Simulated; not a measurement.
Most stable of the computed structures of the (510) surface of germanium against the chemical potentials. Δμ(H) counts from half an H2 molecule at 0 K. Candidates: 2 pairs of surface atoms bonded, H on 5 of 6 dangling bonds, none on a paired Ge at depth 0.6 Å [spin, 1.0 μB a cell]; unpaired: 0 pairs of surface atoms bonded, H on every dangling bond; 2 pairs of surface atoms bonded, H on all but both atoms of one pair (paired Ge at depth 0.0 Å) [spin start, no net moment]; 2 pairs of surface atoms bonded, no caps; 2 pairs of surface atoms bonded, H on every dangling bond. Reservoirs: Ge: germanium. These are constructed structures in small cells; real faces may alloy, dewet or reconstruct in larger ones, and not all known structures of the face are among them. Slabs of about 13 Å with all that they carry, Fermi-Dirac smearing of 0.025 eV. Bottom of the slabs: built like the top, H on every dangling bond, free. Relaxed from the named starts with such symmetry as they have, on meshes of like density; energies extrapolated to zero smearing; no spin-orbit coupling, no U. Spin-polarised runs, if any, are marked in brackets, and their order is one that fits the cell; the others ran without spin.

Calculation: PBE (plane waves to 420 eV, PAW).

```json
[
 {"Δμ(H) (eV)": "-2.0", "lowest structure": "?"},
 {"Δμ(H) (eV)": "-1.5", "lowest structure": "2 pairs of surface atoms bonded, no caps"},
 {"Δμ(H) (eV)": "-1.0", "lowest structure": "?"},
 {"Δμ(H) (eV)": "-0.5", "lowest structure": "?"},
 {"Δμ(H) (eV)": "0.0", "lowest structure": "2 pairs of surface atoms bonded, H on every dangling bond"}
]
```

Q: Complete the blanks.

A: 
- -2.0, lowest structure: 2 pairs of surface atoms bonded, no caps
- -1.0, lowest structure: 2 pairs of surface atoms bonded, no caps
- -0.5, lowest structure: 2 pairs of surface atoms bonded, H on all but both atoms of one pair (paired Ge at depth 0.0 Å)
